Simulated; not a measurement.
The parent structure is SiC in the zinc blende structure (space group F-43m, No. 216; a = 4.380 Å).

Level of theory: PBE (plane waves to 420 eV, PAW, spin-orbit coupling left out).

Strains are applied to the cell and any free atomic positions relax.

One change was made to it. Results:

| quantity | base | after |
|---|---|---|
| mean gap deformation potential ΔEg/Δln V | – | +0.9 eV |
| smallest direct gap | 4.53 eV | 4.58 eV |
| width of the top valence band | 4.63 eV | 4.80 eV |

Q: Which of these changes matches the shifts?
A. isotropic strain −1.50 %
B. isotropic strain −0.50 %
C. isotropic strain −2.50 %
D. isotropic strain −3.00 %

A: A, isotropic strain −1.50 %. Shorter bonds overlap more and widen the valence band, roughly as the inverse square of the bond length. Of the four strains, this one fits the widening from 4.63 to 4.80 eV best.

Whether these cells are dynamically stable was not tested.

The program is a quantum-chemistry and plane-wave code.
